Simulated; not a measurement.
Consider this model of amorphous Si30N40B.

```xyz
71
Lattice="9.3774 0.0000 0.0000 0.0000 9.3774 0.0000 0.0000 0.0000 9.3774" Properties=species:S:1:pos:R:3 pbc="T T T"
Si     0.2897     1.7003     7.1602
Si     2.9379     8.4516     3.8448
Si     0.5887     6.6805     3.4243
Si     6.1905     4.8662     0.5880
Si     3.7928     4.6729     7.8683
Si     6.3840     6.6216     7.9190
Si     9.0472     6.2108     0.4813
Si     8.0917     4.1996     7.9486
Si     6.8846     0.4475     2.9378
Si     2.8661     2.9789     5.3931
Si     7.7342     5.0822     3.0384
Si     5.3896     6.8604     3.0765
Si     0.1203     1.6820     1.1380
Si     6.6446     2.0402     0.8916
Si     7.6674     6.5159     5.4124
Si     2.6694     1.7374     2.3759
Si     1.3693     3.5289     9.3392
Si     2.7663     5.9474     5.2026
Si     1.7405     8.4465     1.2738
Si     1.5431     6.4409     8.1816
Si     1.0299     3.9143     3.3193
Si     5.1569     0.0937     8.1461
Si     7.4556     9.1954     6.2420
Si     4.2358     6.9352     0.2086
Si     0.7801     8.2055     5.8670
Si     2.9400     0.7976     6.3569
Si     4.5788     9.3434     1.6871
Si     3.4555     1.7041     9.3573
Si     5.8110     1.6019     5.4534
Si     7.8696     3.6627     5.4065
N      7.0678     3.3983     9.2483
N      5.3598     7.8203     8.5540
N      0.4923     2.0762     8.8546
N      7.5088     5.9387     9.1328
N      9.0671     7.3642     4.7532
N      3.5065     0.5221     7.9310
N      5.2626     1.0370     0.2838
N      3.6380     0.4255     3.0527
N      0.8139     3.3345     1.6290
N      2.1926     9.0222     5.2884
N      5.9063     8.4606     2.4269
N      1.3265     0.6897     1.7171
N      8.4511     2.8328     6.7871
N      7.7379     5.0905     6.4031
N      6.9828     0.4433     4.6646
N      5.4001     5.1608     8.2384
N      1.7787     2.0818     6.4241
N      9.1595     0.0435     6.6796
N      4.1214     1.7754     5.5330
N      1.6407     5.4136     3.9769
N      0.4506     4.9529     8.6856
N      1.6548     6.8152     6.5214
N      1.6474     7.8086     2.8463
N      3.0676     3.3605     8.8053
N      3.3250     4.5569     6.1115
N      0.8031     7.4657     0.0678
N      6.2341     0.7964     6.9936
N      3.0605     5.9993     8.7141
N      8.7692     4.0250     3.9752
N      6.3736     3.0997     4.7167
N      7.0588     7.5463     6.5970
N      2.2284     2.8125     3.7935
N      6.5832     4.1455     2.2602
N      3.9608     7.0490     4.2503
N      6.7445     6.1695     3.9806
N      7.9576     1.0163     1.5114
N      8.9148     6.0366     2.1726
N      5.9108     1.8794     2.5326
N      5.1047     6.0459     1.4599
N      3.4288     8.2685     0.9067
B      6.2165     3.0901     3.2277
```

Level of theory: PBE, scalar-relativistic without spin-orbit coupling (plane waves to 420 eV, PAW). The usual formal charges leave 3 electrons over, so the level spacing at the Fermi energy parts defect or band states and needn't be the band gap. In the spin-polarised cell the level spacing at the Fermi energy can part levels of unlike spin.

Preparation: random packing, a CHGNet melt and quench, and a DFT relaxation. N atoms were pushed apart under 1.9 Å during the dynamics, to hinder bonds among them. The hot cell started wider than the set density and was brought back towards it in steps. It is the lowest in DFT energy of 2 quenches. It is a model cell: composition and starting density were chosen by hand, and all elements were melted together. No dispersion term was used. Its density started from a set value of 2.93 and ended at 2.85 g/cm³. The quench (nominally 380 K/ps over its main leg) was far faster than any real one, so the model tends to hold more defects than a real film. Values belong to this one cell and scatter from quench to quench. The volume was free in the relaxation, at fixed shape. Stress components on the final sampling reach 4.3 GPa. On a 2×2×2 Γ-centred mesh force components of up to 0.13 eV/Å stay, since the relaxation ran on the zone centre alone.

Bonds are counted up to Si-Si 2.60 Å, Si-N 2.24 Å, Si-B 2.28 Å, N-N 1.70 Å, N-B 1.86 Å, B-B 1.97 Å. Two cations that share two anions don't count as bonded, nor two that share one unless they lie closer than Si-Si 2.38 Å, Si-B 2.09 Å, B-B 1.80 Å.

### Question
Give the coordination numbers, mean bond lengths and angles.

### Answer

```
Property                                                                                                       Result
---------------------------------  ----------------------------------------------------------------------------------
Mean coordination of Si by anions  4.00 (2 with 3, 26 with 4, 2 with 5); 2 close contacts or bonds to cations besides
Mean coordination of N                                                                     3.08 (37 with 3, 3 with 4)
Mean coordination of B by anions                                                                      3.00 (1 with 3)
Mean Si-N bond                                                                  1.775 Å (spread 0.073 Å, 120 counted)
Mean N-B bond                                                                     1.468 Å (spread 0.029 Å, 3 counted)
Mean Si-Si bond                                                                   2.522 Å (spread 0.000 Å, 1 counted)
Bond angle at Si                                                                            mean 109.0°, spread 14.8°
Bond angle at N                                                                             mean 116.4°, spread 16.3°
```

### Question
Which atoms depart from the most common coordination of their element?

### Answer
Si4 has 5 (N69 1.83 Å, N31 1.85 Å, N63 1.86 Å, N34 1.89 Å, N46 1.92 Å); Si8 has 5 (N44 1.82 Å, N43 1.83 Å, N31 1.84 Å, N51 2.03 Å, N34 2.18 Å); N34 has 4 (Si7 1.72 Å, Si6 1.79 Å, Si4 1.89 Å, Si8 2.18 Å); N37 has 4 (Si22 1.79 Å, Si14 1.81 Å, Si27 1.89 Å, Si28 1.95 Å); N51 has 4 (Si17 1.82 Å, Si7 1.89 Å, Si20 1.91 Å, Si8 2.03 Å).

### Question
What Bader charges do the atoms carry, from a run on the zone centre alone?

### Answer
Means (range): Si +3.00 e (+1.90 to +3.13), N -2.31 e (-2.37 to -2.23), B +2.19 e (+2.19 to +2.19).
```csv
atom,charge (e)
Si1,+3.13
Si2,+3.10
Si3,+3.13
Si4,+3.01
Si5,+3.08
Si6,+3.09
Si7,+3.08
Si8,+2.96
Si9,+3.03
Si10,+3.09
Si11,+3.10
Si12,+3.02
Si13,+3.09
Si14,+3.02
Si15,+3.11
Si16,+2.13
Si17,+3.04
Si18,+2.99
Si19,+3.11
Si20,+3.07
Si21,+3.10
Si22,+3.11
Si23,+3.10
Si24,+3.12
Si25,+3.08
Si26,+3.10
Si27,+3.04
Si28,+1.90
Si29,+3.07
Si30,+3.11
N31,-2.23
N32,-2.35
N33,-2.31
N34,-2.29
N35,-2.32
N36,-2.32
N37,-2.36
N38,-2.33
N39,-2.27
N40,-2.34
N41,-2.30
N42,-2.33
N43,-2.30
N44,-2.31
N45,-2.29
N46,-2.25
N47,-2.35
N48,-2.31
N49,-2.33
N50,-2.34
N51,-2.29
N52,-2.27
N53,-2.37
N54,-2.30
N55,-2.29
N56,-2.30
N57,-2.32
N58,-2.35
N59,-2.34
N60,-2.28
N61,-2.36
N62,-2.31
N63,-2.27
N64,-2.24
N65,-2.32
N66,-2.28
N67,-2.35
N68,-2.26
N69,-2.25
N70,-2.33
B71,+2.19
```
